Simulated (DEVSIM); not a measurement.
System: abrupt InP n-p junction, at 300 K.

Layer 1 from the left is InP, thickness (μm) 0.170, Nd (cm⁻³) 4e15, τn (s) 3e-9, τp (s) 3e-9. Layer 2 from the left is InP, thickness (μm) 750, Na (cm⁻³) 6.3e14, τn (s) 3e-9, τp (s) 3e-9.

Left contact: ohmic. Right contact: ohmic. Voltage is applied to the left contact. Recombination: SRH at mid-gap, Auger. Mobility is μmin + (μ − μmin)/(1 + (N/Nref)^α).

This is a model device: material constants are rounded textbook-type values typed into the input, and sizes, dopings and lifetimes were drawn at random. Values at 300 K.

InP: gap (eV) 1.344, affinity (eV) 4.38, permittivity 12.5, Nc (cm⁻³) 5.7e17, Nv (cm⁻³) 1.1e19, μn (cm²/Vs) 5200, μp (cm²/Vs) 170, μn,min 400, μp,min 10, Nref,n 3e17, Nref,p 4.9e17, αn 0.47, αp 0.62, Cn (cm⁶/s) 9e-31, Cp (cm⁶/s) 9e-31.

DEVSIM, 1D drift-diffusion, Boltzmann statistics, complete ionisation; no tunnelling, impact ionisation, image-force lowering or self-heating.

What does the simulation give for the largest field in the device at zero bias, the potential step across the device at zero bias?

largest field in the device at zero bias 12000 V/cm; potential step across the device at zero bias 0.963 V.
